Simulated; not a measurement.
Tetragonal perovskite PbTiO₃ was calculated with PBEsol (PAW).

Numerical settings: plane-wave cutoff 520 eV, 10×10×8 k mesh (along the axes of the cell as run), Fermi–Dirac smearing 0.01 eV, no spin polarisation, scalar-relativistic PAW data made under PBE.

Cell (relaxed at this level):

```cif
data_O3PbTi
_chemical_formula_sum 'Ti1 Pb1 O3'
_space_group_name_H-M_alt 'P4mm'
_space_group_IT_number 99
_space_group_name_Hall 'P 4 -2'
_cell_length_a 3.85987
_cell_length_b 3.85987
_cell_length_c 4.26323
_cell_angle_alpha 90.000
_cell_angle_beta 90.000
_cell_angle_gamma 90.000
loop_
_atom_site_label
_atom_site_type_symbol
_atom_site_symmetry_multiplicity
_atom_site_Wyckoff_symbol
_atom_site_fract_x
_atom_site_fract_y
_atom_site_fract_z
_atom_site_occupancy
Ti1 Ti 1 b 0.50000 0.50000 0.52999 1
Pb1 Pb 1 a 0.00000 0.00000 0.98974 1
O1 O 1 b 0.50000 0.50000 0.11687 1
O2 O 2 c 0.00000 0.50000 0.61870 1
```

Give the computed band gap, smallest direct gap on the k points sampled and Γ–Γ gap.


band gap: 1.70 eV
smallest direct gap on the k points sampled: 2.37 eV
Γ–Γ gap: 3.16 eV

Spin–orbit coupling is not included; with these elements it can move the gap by several tenths of an eV or more.

Cost on a shared machine: roughly 23 core-minutes.

The program is an electronic-structure code.
